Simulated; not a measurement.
Start of a relaxation of wurtzite CdSe, (0001) cell, strained to CdS (held in plane at the lattice of CdS):

```xyz
4
Lattice="4.1963 0.0000 0.0000 -2.0981 3.6341 0.0000 0.0000 0.0000 7.3532" Properties=species:S:1:pos:R:3 pbc="T T T"
Cd     0.0000     2.4227     0.0000
Se     0.0000     2.4227     2.7648
Cd     2.0981     1.2114     3.6766
Se     2.0981     1.2114     6.4414
```

Method: PBE (plane waves to 420 eV, PAW). Scalar-relativistic, without spin–orbit coupling. Its k-point mesh 9×9×4, Fermi–Dirac width 0.01 eV.

Held fixed: cell quantities a, b, angles; free forces relaxed under 0.01 eV/Å.

Task: What does it relax into, and how much energy is released?

Result: The energy falls by 0.060 eV, and the end has space group P6_3mc, which the start had and the run cannot lower.

```xyz
4
Lattice="4.1963 0.0000 0.0000 -2.0981 3.6341 0.0000 0.0000 0.0000 7.4127" Properties=species:S:1:pos:R:3 pbc="T T T"
Cd     0.0000     2.4227     0.0625
Se     0.0000     2.4227     2.7247
Cd     2.0981     1.2114     3.7689
Se     2.0981     1.2114     6.4311
```
